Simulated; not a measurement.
GaN under a change: P on a N site, symmetric start

The parent structure is a 24-atom supercell of GaN in the wurtzite structure (space group P6_3mc, No. 186; a = 3.183 Å, c = 5.186 Å) at its relaxed geometry.

The change: a neutral P on a N site, symmetric start, atoms relaxed at fixed cell.

Level of theory: PBEsol, spin-orbit coupling left out, earlier PAW set. k-mesh 4×4×4 (Γ-centred); smearing 0.01 eV (Fermi–Dirac).

```tsv
quantity	base	changed	shift
pressure	0.0 GPa	10.1 GPa	+10.1 GPa
gap of the supercell	1.88 eV	1.42 eV	-0.452 eV
total moment of the cell	–	0.0 μB	–
energy gained by relaxation	–	2.99 eV	–
largest displacement of a host atom from its site in the perfect cell	–	0.29 Å	–
mean distance from the defect site to its nearest host atoms	195 pm	217 pm	+22.7 pm
```

Cost of the whole job for the changed cell (relaxation, final SCF and bands): roughly 23 core-minutes.

In so small a cell the defect repeats every few ångströms: this is an ordered compound, not a dilute defect. The P atom started on the N site itself, in a cell without symmetry (P1), so no symmetry held the atoms in place as they relaxed. Seeded moments were not kept for P on a N site. The defect cell is spin-polarised and ends with 0.0 μB.
